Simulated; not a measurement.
A computed series for Ir: response to strain

The reference is Ir in the fcc (Cu type) structure (space group Fm-3m, No. 225; relaxed with 0.1 eV smearing).

```yaml
crystal:
  lattice:
    - [0.00000, 1.93579, 1.93579]
    - [1.93579, 0.00000, 1.93579]
    - [1.93579, 1.93579, 0.00000]
  atoms:
    - { symbol: Ir, position: [0.00000, 0.00000, 0.00000] }
```

Cartesian axes are those of the cell as printed.

Strains are applied to the cell and any free atomic positions relax; under biaxial strain the out-of-plane vector relaxes too.

Level of theory: plane-wave PAW DFT at the PBE level (unnamed code 420 eV), no spin-orbit coupling.

Candidates:
(a) biaxial strain +0.83 %, plane normal [111], relaxed out of plane
(b) biaxial strain −1.67 %, plane normal [111], relaxed out of plane
(c) biaxial strain +2.50 %, plane normal [111], relaxed out of plane

### Question
Order them by out-of-plane strain, lowest first.

### Answer
(c) biaxial strain +2.50 %, plane normal [111], relaxed out of plane (-1.25 %), (a) biaxial strain +0.83 %, plane normal [111], relaxed out of plane (-0.42 %), (b) biaxial strain −1.67 %, plane normal [111], relaxed out of plane (+0.87 %)

Stability against distortions was not tested. The final runs are not spin-polarised.
